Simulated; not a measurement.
**Alloy series in InP**

Start from InP in the zinc blende structure (space group F-43m, No. 216; a = 5.907 Å).

The other end (x = 1) is AlP in the zinc blende structure (space group F-43m, No. 216): 20.56 Å³/atom, gap 1.93 eV.

Al replaces a fraction x of In; each row is one arrangement (x, atoms in the cell, starting space group or random), fully relaxed.

The values are results of an electronic-structure code, r2SCAN, PAW, cutoff 500 eV, no spin-orbit coupling, not measurements.

Notes on the quantities. bowing parameter b of this ordering: Eg = [1−x] Eg[0] + x Eg[1] − b x [1−x].

```csv
change,bowing parameter b of this ordering,mixing energy,shortest interatomic distance
base,–,–,2.558 Å
"x(Al) = 0.25, 8 atoms, P-4m2",-1.6 eV,+13 meV/atom,2.407 Å
"x(Al) = 0.25, 8 atoms, I-42m",-2.2 eV,+3 meV/atom,2.380 Å
"x(Al) = 0.25, 8 atoms, Cm",-1.7 eV,+12 meV/atom,2.368 Å
"x(Al) = 0.5, 8 atoms, I-42d",-2.1 eV,0 meV/atom,2.374 Å
"x(Al) = 0.5, 4 atoms, R3m",-0.8 eV,+29 meV/atom,2.356 Å
"x(Al) = 0.75, 8 atoms, P-4m2",-0.9 eV,+13 meV/atom,2.374 Å
"x(Al) = 0.75, 8 atoms, Amm2",0.0 eV,+18 meV/atom,2.350 Å
```

Each cell is one ordered arrangement of few atoms, which overstates ordering effects compared with a random alloy. Stability against distortions was not tested.
